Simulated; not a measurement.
Where the default PAW files enter, the runs use the earlier of the program's two default sets.

Data:

```
Ga2O3
1.0
    4.99740     0.00000     0.00000
    2.49870     4.70992     0.00000
    2.49870     1.32561     4.11986
Ga O
4 6
Direct
  0.85559   0.43323   0.85559
  0.14441   0.56677   0.14441
  0.64441   0.06677   0.64441
  0.35559   0.93323   0.35559
  0.05316   0.75000   0.75000
  0.94684   0.25000   0.25000
  0.44684   0.75000   0.05316
  0.55316   0.25000   0.94684
  0.75000   0.75000   0.44684
  0.25000   0.25000   0.55316
```

Space group of this cell: R-3c, corundum. The cell is taken as given; by r2SCAN its mean pressure is -1.4 GPa.

Method: r2SCAN (plane waves, PAW).

The current runs along the normal of the first two printed vectors; no spin-orbit coupling. Scaled by the factor s: the length along the current (ions clamped). Meshes 8×8×8 and 8×6 across the current in all rows.

| s | mean pressure (GPa) | slowest mid-gap decay constant κ (1/Å) |
|---|---|---|
| 0.97 | 6.5 | 0.271 |
| 1.00 | -1.4 | 0.254 |
| 1.03 | -7.8 | ? |

Problem. Take the slope of the slowest mid-gap decay constant κ against ln s from the two given rows, extrapolate to s = 1.03, and say what the run there gives.

Solution. Slope = (0.271 − 0.254) / ln 0.97 = -0.558 1/Å. The line gives 0.254 + (-0.558) × ln 1.03 = 0.238 1/Å. The run gives 0.237 1/Å, on the line to within the rounding of the printed values.
